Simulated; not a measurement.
Model: beta-cristobalite SiO2(100) with geminal silanols, 2x2 cell, lowest Si atoms H-capped and held; cell 10.3 x 10.3 Å; in-plane lattice constant set by hand; about 5 Å thick over the host's atoms, 20 atoms held. Computed with PBE-D3(BJ) (plane waves to 420 eV, PAW). Sampling: 1x1x1 k points. The slab states were run without spin polarisation. A thicker slab, a larger cell or a denser mesh can move such energies by a tenth of an eV or more. All energies are electronic energies at 0 K, without vibrations. Each state was relaxed from one prepared geometry.

One GeCl4 a cell is brought to beta-cristobalite SiO2(100) with geminal silanols. Relaxed result near the molecule:

```
atom    x (Å)  y (Å)   z (Å)
------  -----  -----  ------
H(37)   1.447  9.665   7.262
H(47)   6.464  9.786   7.394
H(51)   3.138  5.598   6.585
Ge(a0)  4.031  7.268   9.754
Cl(a1)  2.234  7.774   8.706
Cl(a2)  5.840  7.839   8.754
Cl(a3)  4.068  5.165  10.120
Cl(a4)  3.987  8.296  11.630
```

**Question.** What is the adsorption energy against the free GeCl4 and the slab before, and how much of it is dispersion?

**Answer.** -0.38 eV (negative: bound); the D3 term gives -0.37 eV of it. Its closest contacts to the rest of the cell: Cl(a2)...H(47) 2.46 Å, Cl(a1)...H(37) 2.51 Å, Cl(a1)...H(51) 3.17 Å.

The cristobalite slab is an idealised model of a hydroxylated silica surface, not a relaxed bulk phase.
